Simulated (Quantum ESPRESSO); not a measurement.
## A series of runs on Ti₃Al (Fm-3m, 4 atoms in the cell)

```cif
data_AlTi3
_chemical_formula_sum 'Ti3 Al1'
_space_group_name_H-M_alt 'P 1'
_space_group_IT_number 1
_cell_length_a 4.57043
_cell_length_b 4.57043
_cell_length_c 4.57043
_cell_angle_alpha 60.000
_cell_angle_beta 60.000
_cell_angle_gamma 60.000
loop_
_space_group_symop_operation_xyz
  'x, y, z'
loop_
_atom_site_label
_atom_site_type_symbol
_atom_site_fract_x
_atom_site_fract_y
_atom_site_fract_z
_atom_site_occupancy
Ti1 Ti 0.75000 0.75000 0.75000 1
Ti2 Ti 0.25000 0.25000 0.25000 1
Ti3 Ti 0.00000 0.00000 0.00000 1
Al1 Al 0.50000 0.50000 0.50000 1
```
Moments meant for the start (each program seeds them in its own way; μB, in the order of the atoms Ti Ti Ti Al): 0.0 0.0 1.0 0.0.

Base run A: PBEsol, PseudoDojo standard norm-conserving (PBESOL) pseudopotentials (Quantum ESPRESSO 7.5), self-consistent single point.

Its settings: ecutwfc = 85 Ry; occupations = smearing; smearing = gauss; degauss = 0.0073499 Ry; nspin = 2; potentials = {Ti1: Ti.upf, Ti2: Ti.upf, Al: Al.upf}; K_POINTS = automatic 7 7 7 0 0 0; conv_thr = 1e-11 Ry; mixing_beta = 0.4.

The starting cell comes from a database of computed structures (which also holds hypothetical and non-ambient phases and stackings), without a prior relaxation at this level. This cubic cell is not the known hexagonal phase of Ti₃Al. All three Ti atoms carry parallel moments in these runs; antiparallel orders were not tried. In the base run, with a pressure of about -4 GPa the cell is away from its equilibrium volume at this level.

A dash stands where there is no value to compare (another energy zero or no entropy term, no result, no spin, no clean gap, or a mesh too coarse for one). 

Run A gave: pressure (GPa) -3.81; size of the net moment (μB/atom) 0.53.

Runs:
- B: vdw_corr: default → grimme-d3; dftd3_version: default → 3; dftd3_threebody: default → false [PBEsol-D3(0)]
- C: vdw_corr: default → grimme-d3; dftd3_version: default → 4; dftd3_threebody: default → false [PBEsol-D3(BJ)]
- D: vdw_corr: default → grimme-d3; dftd3_version: default → 4; dftd3_threebody: default → true [PBEsol-D3(BJ) with three-body term]

Q: What does run D change against A?

A: The pressure goes from -3.81 to -8.04 GPa and the size of the net moment stays at 0.53 μB/atom.

Q: What does run B change against A?

A: The pressure goes from -3.81 to -7.58 GPa and the size of the net moment stays at 0.53 μB/atom.

Q: What does run C change against A?

A: The pressure goes from -3.81 to -8.92 GPa and the size of the net moment stays at 0.53 μB/atom.

```tsv
run	pressure (GPa)	size of the net moment (μB/atom)	dispersion energy (eV/atom)
A	-3.81	0.53	–
B	-7.58	0.53	-0.313
C	-8.92	0.53	-0.531
D	-8.04	0.53	-0.484
```

Left out of this page: 1 run of the series held back from this collection.
